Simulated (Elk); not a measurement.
Band structure of Ga2Pt (P1, 3 atoms in the cell).

```
Ga2Pt
1.0
    0.00000     2.96792     2.96792
    2.96792     0.00000     2.96792
    2.96792     2.96792     0.00000
Ga Pt
2 1
Cartesian
  4.43419   4.42895   4.45378
  1.54881   1.41680   1.45623
 -0.04716   0.09009   0.02582
```

Level of theory: LDA (PW92), all-electron FP-LAPW, Elk's shipped species files, default APW+lo basis in Elk.

Settings: xctype = 3; rgkmax = 7; stype = 3; swidth = 0.00367493 Ha; ngridk = 6 6 6; rmtscf = 0.83.

The starting cell comes from a database of computed structures (which also holds hypothetical and non-ambient phases and stackings), without a prior relaxation at this level. Its atoms were displaced at random from the sites of space group no. 225. Spin-orbit coupling is off. Spin polarisation is off. Values depend on the basis (sphere radii, cutoffs, local orbitals), which need not be converged.

Levels in eV from the Fermi level, bands 25 to 32:
```csv
point,25,26,27,28,29,30,31,32
Γ,-3.26,-3.25,-0.02,4.72,4.80,5.10,5.25,5.35
X,-3.48,-3.05,-2.82,-1.72,-1.66,1.81,4.23,10.19
W,-3.49,-3.00,-2.88,-2.63,-0.86,4.67,5.03,7.18
K,-3.65,-3.45,-2.92,-2.00,-0.55,2.71,6.13,7.55
L,-3.34,-3.19,-3.13,1.13,1.61,2.91,3.90,5.25
U,-3.65,-3.46,-2.92,-1.98,-0.56,2.74,6.14,7.64
```

Bands cross the Fermi level along this path, so the cell is metallic at this level.
